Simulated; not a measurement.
Starting geometry of a relaxation of a model of amorphous Si36O74 on silicon (001), as a machine-learned potential (CHGNet) left it. It is a model cell: composition and starting density were chosen by hand.

```
O74Si117
1.0
   11.60362     0.00000     0.00000
    0.00000    11.60362     0.00000
    0.00000     0.00000    25.43383
Si O
117 74
Cartesian
  2.01763   0.99025   0.61016
  2.03792   3.38071   0.70365
  1.81640   7.67420   0.18844
  5.17935  11.54116  25.36170
  5.83861   4.30352   0.26919
  6.29923   7.49030   0.13882
  9.40367  11.21739  25.19236
  9.69317   3.58673   0.39974
  9.68669   8.08370   0.35511
  0.14652   0.16505   1.68886
  0.00376   3.88121   1.75687
 11.60304   7.77139   1.65104
  3.75649  11.58800   1.74636
  4.01666   3.90152   1.76012
  3.66012   7.83740   1.67545
  7.92396  11.55274   1.63631
  7.73591   3.85304   1.62784
  7.87130   7.73959   1.79799
  0.00610   1.98706   3.14744
  0.01635   5.83831   3.04677
  0.03451   9.73688   2.98275
  3.97698   1.92441   3.08818
  3.88278   5.84840   3.04529
  3.81080   9.67812   3.09736
  7.76787   1.91506   2.98639
  7.77226   5.75725   3.05882
  7.73974   9.69103   3.06826
  1.99658   1.93242   4.46348
  1.96691   5.80652   4.41460
  1.91331   9.67280   4.45273
  5.87832   1.89413   4.44059
  5.81879   5.79815   4.41712
  5.78801   9.66185   4.43113
  9.65010   1.92084   4.42050
  9.68669   5.78981   4.40748
  9.69004   9.67622   4.39112
  1.96641  11.59113   5.82704
  1.97307   3.86831   5.79060
  1.99347   7.72006   5.79843
  5.80136  11.57468   5.82465
  5.81068   3.84599   5.78739
  5.80193   7.72136   5.79825
  9.67051  11.58457   5.77706
  9.66508   3.85751   5.76478
  9.68136   7.72072   5.75527
  0.00521  11.53644   7.12218
  0.00413   3.86992   7.08909
  0.03806   7.68220   7.08698
  3.88177  11.53678   7.24869
  3.88878   3.83877   7.19236
  3.90681   7.69472   7.25116
  7.74683  11.59778   7.15652
  7.73847   3.81840   7.14291
  7.74598   7.70687   7.12279
 11.50490   1.91508   8.39365
  0.03814   5.79364   8.46288
  0.07615   9.54429   8.47366
  3.79380   1.90485   8.56220
  3.94446   5.72447   8.61879
  3.93655   9.58764   8.69132
  7.72650   1.91250   8.54739
  7.72050   5.73429   8.48383
  7.73922   9.65392   8.46766
  1.75707   1.89637   9.80652
  1.95636   5.54416   9.93069
  1.93300   9.56946   9.99580
  5.75751   1.92349   9.84617
  5.92757   5.75797  10.03097
  5.94210   9.49768   9.97477
  9.66804   1.94665   9.91141
  9.68409   5.74822   9.75573
  9.71131   9.51601   9.73266
  1.31599  11.55773  11.00130
  1.02598   3.69284  11.12099
  2.20528   8.04254  11.95662
  5.13819  11.35102  12.39586
  5.87571   3.73342  11.31528
  6.68004   7.64387  11.28390
 10.40934  11.47036  10.80401
 10.22588   3.97902  11.14849
  9.12415   7.61171  11.06827
  1.22143   6.59763  14.49499
 10.05658   5.88934  13.48430
  1.78873   0.61266  22.82978
  3.64770   5.04226  15.99844
  8.68106   7.26981  15.96753
  2.44745   3.61245  17.66494
 10.09065   5.75985  23.68329
  5.71180   6.42171  16.70585
  6.64243   2.00328  18.48787
  2.84828   0.19979  12.74949
  6.26210   8.53931  21.17463
  8.71698   6.65407  20.99804
  5.06678   2.25683  15.77490
  7.12123   2.04411  13.53179
 10.00497  10.14219  16.04602
  9.47622   0.88963  17.88484
  4.03269   8.89015  16.52960
  1.65165   5.77082  24.20420
 11.27653   3.06325  16.55974
 10.44361   6.95111  18.61634
  4.91931   8.57050  13.47627
  5.66057   2.30982  23.44455
  1.83715   9.30753  22.89418
  6.63747  11.46099  20.81919
  8.61353   0.72729  22.16286
  6.61837   4.97288  19.40832
  0.40520   4.70892  19.81478
  2.11453   0.84039  19.01842
 11.43854   1.88936  20.97289
  1.02026   2.21941  13.83236
  0.82006   8.45160  16.91037
  9.89090   0.58467  13.58632
  1.97839   6.79221  21.51676
  4.96814   9.83116  22.70307
  3.77467   1.01623  21.62346
  4.77844   7.10079  20.08784
  6.82535   9.90101  20.30525
  5.47357   2.27069  17.38382
  0.02526   5.67917  13.89633
  2.26790   1.15841  13.98097
  6.99255   3.33040  12.54091
  4.33941   3.68938  15.33380
  9.81814   7.23505  12.58186
  9.55123   4.38959  24.34971
  1.41027   3.35972  12.75176
  0.84298   5.84515  20.86764
  7.06498   7.16648  16.03872
  9.64248   9.61199  25.07343
  1.92967   0.66014  24.42774
 10.10160  11.12296  14.77789
  8.02701   1.65941  17.68668
  4.91998   8.23142   0.60451
  9.35312   6.93840  17.42166
  5.75962   3.78487  24.09875
  0.63900   1.17987  19.73879
  9.56990   7.06547  24.47655
  0.11158   5.75645  23.63787
 11.54757   9.76554  16.47273
  9.67518   4.49604  12.71406
  2.57349   6.11932  22.87778
  4.96515   1.36456  24.58113
  6.42288   5.50528  17.88458
  1.72910   4.27798  18.99569
 11.27953   3.47991  20.59087
 10.71457   0.37223   0.33802
  6.63467  11.52215   0.60342
  6.31076   0.79016  12.89355
  0.14503   7.89405  18.30796
  8.01135   5.52226  20.05030
 10.48475   1.62239  16.79159
  4.27197   8.28967  14.96687
  9.25761  10.95291  17.25240
  6.30527   0.78208  19.50693
  9.97921   1.22771  21.24154
  4.82208   7.64021  17.40302
  9.15997   8.80588  15.62428
  3.42686   9.35349  22.49953
  1.19080   8.18493  21.87803
  7.61881   7.65697  21.64574
  2.30679   1.96564  17.80981
  6.18348   7.65838  12.96179
  9.76129   7.45815  20.01126
  2.08172   4.28517  24.69536
  6.52011   2.34637  15.01585
  0.73555   2.82873  15.31511
  5.36898   5.53718  20.30655
  1.49301   7.81049  13.43336
  6.76126   3.35820  19.39693
  9.02844   0.18126  23.67096
  9.61897  11.31354  12.25778
  9.56021   5.86150  22.13458
  4.98623  11.35750  21.63536
  5.16525  10.34740  24.22358
  2.53221   5.72774  14.91600
 11.23735   1.46904  13.40236
  3.18297   7.06231  20.47057
  5.89789   5.91021  25.41941
  3.32000   1.26888  20.08575
  1.16004  10.73485  22.46834
  0.70905   1.74755  22.34331
  4.59196   2.33690  22.17344
  9.22704   6.18769  14.87874
  2.41572   8.70553  16.98242
  2.14617   6.60462  11.19022
  8.66288   1.60486  13.85225
  0.54803   7.29050  15.80997
  1.65182   8.94987  24.45948
  5.40743  10.13664  13.49392
 10.91876   5.39558  18.80913
  3.75703   8.37776  12.35171
```

Calculation: PBE, scalar-relativistic without spin-orbit coupling (plane waves to 420 eV, PAW). Sampling: the zone centre alone; Fermi-Dirac width 0.05 eV; no spin polarisation. One k-point is coarse where levels lie close to the Fermi energy, as here: forces can move by some tenths of an eV/Å on a denser mesh. The cell may change along c alone.

Neighbours within Si-Si 2.60 Å, Si-O 2.06 Å, O-O 1.58 Å count as bonded. Two cations that share two anions don't count as bonded, nor two that share one unless they lie closer than Si-Si 2.38 Å.

What does the relaxation do?

The energy falls by 40 meV/atom in 34 steps, and the largest force component goes from 2.30 to 0.029 eV/Å. The run converged. The volume changes by -1.3 %, to 3381.5 Å³ (the energy change holds a step of up to some meV/atom where a fresh plane-wave basis is taken at the new cell). Stress components of up to 1.0 GPa stay. Mean coordination at one set of cut-offs (Si counts both Si and O neighbours; crystal and film together): Si 3.85 to 3.91, O 2.01 to 2.03. A later run seeded with moments kept them and lay lower, so this end isn't the lowest state found.

Which 6 atoms move most, and how (Å, apart from the cell's own change and a common shift)?


| atom | dx | dy | dz |
|---|---|---|---|
| Si100 | 0.80 | -0.62 | 0.34 |
| O142 | 0.91 | -0.15 | 0.00 |
| O156 | 0.11 | -0.32 | 0.79 |
| Si91 | 0.03 | 0.30 | -0.75 |
| Si98 | -0.30 | 0.67 | -0.16 |
| O147 | 0.03 | -0.68 | 0.19 |
